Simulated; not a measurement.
Starting geometry of a relaxation of a model of amorphous Si30N44Hf3, as a machine-learned potential (CHGNet) left it. It is a model cell: composition and starting density were chosen by hand, and all elements were melted together.

```yaml
crystal:
  lattice:
    - [9.54683, 0.00000, 0.00000]
    - [0.00000, 9.54683, 0.00000]
    - [0.00000, 0.00000, 9.54683]
  atoms:
    - { symbol: Si, position: [0.79755, 0.60127, 0.95204] }
    - { symbol: Si, position: [0.99395, 0.06846, 0.74947] }
    - { symbol: Si, position: [0.11445, 0.33866, 0.93564] }
    - { symbol: Si, position: [0.82371, 0.06152, 0.00390] }
    - { symbol: Si, position: [0.36730, 0.38989, 0.75894] }
    - { symbol: Si, position: [0.24683, 0.96695, 0.18434] }
    - { symbol: Si, position: [0.04289, 0.98559, 0.42182] }
    - { symbol: Si, position: [0.72280, 0.84715, 0.68168] }
    - { symbol: Si, position: [0.85335, 0.33013, 0.82575] }
    - { symbol: Si, position: [0.54163, 0.16434, 0.44773] }
    - { symbol: Si, position: [0.83177, 0.12124, 0.55421] }
    - { symbol: Si, position: [0.19288, 0.86624, 0.68643] }
    - { symbol: Si, position: [0.22220, 0.76501, 0.40548] }
    - { symbol: Si, position: [0.07578, 0.36203, 0.57650] }
    - { symbol: Si, position: [0.87580, 0.35018, 0.14716] }
    - { symbol: Si, position: [0.47406, 0.86615, 0.57125] }
    - { symbol: Si, position: [0.60953, 0.27793, 0.88397] }
    - { symbol: Si, position: [0.98945, 0.60124, 0.73267] }
    - { symbol: Si, position: [0.44894, 0.05546, 0.73346] }
    - { symbol: Si, position: [0.37271, 0.67284, 0.23298] }
    - { symbol: Si, position: [0.38084, 0.42528, 0.06272] }
    - { symbol: Si, position: [0.23213, 0.04042, 0.94203] }
    - { symbol: Si, position: [0.14996, 0.25912, 0.25185] }
    - { symbol: Si, position: [0.77517, 0.76660, 0.13582] }
    - { symbol: Si, position: [0.68918, 0.37906, 0.42555] }
    - { symbol: Si, position: [0.75736, 0.06600, 0.25599] }
    - { symbol: Si, position: [0.65206, 0.53776, 0.69114] }
    - { symbol: Si, position: [0.02690, 0.82348, 0.94958] }
    - { symbol: Si, position: [0.46145, 0.19202, 0.15929] }
    - { symbol: Si, position: [0.64786, 0.66625, 0.40711] }
    - { symbol: N, position: [0.78456, 0.69936, 0.29806] }
    - { symbol: N, position: [0.10756, 0.34731, 0.39918] }
    - { symbol: N, position: [0.35161, 0.07280, 0.07682] }
    - { symbol: N, position: [0.93542, 0.97046, 0.89958] }
    - { symbol: N, position: [0.45122, 0.04563, 0.54974] }
    - { symbol: N, position: [0.32581, 0.32064, 0.21040] }
    - { symbol: N, position: [0.50933, 0.33589, 0.41474] }
    - { symbol: N, position: [0.16189, 0.89942, 0.03997] }
    - { symbol: N, position: [0.05275, 0.80960, 0.39940] }
    - { symbol: N, position: [0.08709, 0.74727, 0.78730] }
    - { symbol: N, position: [0.69617, 0.53234, 0.52078] }
    - { symbol: N, position: [0.82905, 0.98582, 0.66740] }
    - { symbol: N, position: [0.25378, 0.37764, 0.62413] }
    - { symbol: N, position: [0.53134, 0.31792, 0.04588] }
    - { symbol: N, position: [0.63383, 0.80287, 0.52582] }
    - { symbol: N, position: [0.55510, 0.89219, 0.75668] }
    - { symbol: N, position: [0.69620, 0.39252, 0.77149] }
    - { symbol: N, position: [0.47817, 0.55176, 0.75395] }
    - { symbol: N, position: [0.92196, 0.70607, 0.03632] }
    - { symbol: N, position: [0.30910, 0.78381, 0.56880] }
    - { symbol: N, position: [0.46539, 0.22754, 0.78130] }
    - { symbol: N, position: [0.27924, 0.40563, 0.91679] }
    - { symbol: N, position: [0.09964, 0.99923, 0.60603] }
    - { symbol: N, position: [0.81201, 0.42985, 0.99995] }
    - { symbol: N, position: [0.48974, 0.61414, 0.34839] }
    - { symbol: N, position: [0.79436, 0.66335, 0.76074] }
    - { symbol: N, position: [0.75553, 0.94121, 0.12530] }
    - { symbol: N, position: [0.83627, 0.17743, 0.14304] }
    - { symbol: N, position: [0.69670, 0.22030, 0.51623] }
    - { symbol: N, position: [0.82127, 0.41550, 0.30539] }
    - { symbol: N, position: [0.75506, 0.17411, 0.88110] }
    - { symbol: N, position: [0.38472, 0.60632, 0.06994] }
    - { symbol: N, position: [0.87560, 0.04861, 0.39557] }
    - { symbol: N, position: [0.57357, 0.10314, 0.27774] }
    - { symbol: N, position: [0.00721, 0.44112, 0.82649] }
    - { symbol: N, position: [0.30768, 0.95920, 0.79955] }
    - { symbol: N, position: [0.14833, 0.07668, 0.29267] }
    - { symbol: N, position: [0.11869, 0.16516, 0.87360] }
    - { symbol: N, position: [0.21593, 0.60644, 0.31877] }
    - { symbol: N, position: [0.06095, 0.33897, 0.11316] }
    - { symbol: N, position: [0.65642, 0.69218, 0.01552] }
    - { symbol: N, position: [0.00272, 0.53413, 0.57052] }
    - { symbol: N, position: [0.94626, 0.23454, 0.65702] }
    - { symbol: N, position: [0.33327, 0.84494, 0.27967] }
    - { symbol: Hf, position: [0.97345, 0.58581, 0.36262] }
    - { symbol: Hf, position: [0.32737, 0.44098, 0.42061] }
    - { symbol: Hf, position: [0.47889, 0.71254, 0.90254] }
```

Level of theory: PBE, scalar-relativistic without spin-orbit coupling (plane waves to 420 eV, PAW). Sampling: the zone centre alone; Fermi-Dirac width 0.02 eV; no spin polarisation. The cell is held.

Cut-offs for bonds: Si-Si 2.60 Å, Si-N 2.16 Å, Si-Hf 2.89 Å, N-N 1.70 Å, N-Hf 2.71 Å, Hf-Hf 3.34 Å. Two cations that share two anions don't count as bonded, nor two that share one unless they lie closer than Si-Si 2.38 Å, Si-Hf 2.81 Å, Hf-Hf 3.25 Å.

### Question
What does the relaxation do?

### Answer
The energy falls by 6 meV/atom in 9 steps, and the largest force component goes from 0.91 to 0.009 eV/Å. Self-consistency was reached. Stress components of up to 4.1 GPa stay. Mean coordination at one set of cut-offs (metal atoms count anions alone where O, N, F or Cl are present): Si 4.07 to 4.07, N 3.14 to 3.14, Hf 5.33 to 5.33.

### Question
Which 6 atoms move most, and how (Å, apart from the cell's own change and a common shift)?

### Answer

```
atom     dx     dy     dz
----  -----  -----  -----
N65    0.03  -0.05  -0.12
Hf75   0.08  -0.02  -0.07
N48    0.03  -0.03   0.09
N70   -0.01   0.09   0.03
N62   -0.08   0.03  -0.01
N45   -0.02  -0.07   0.04
```
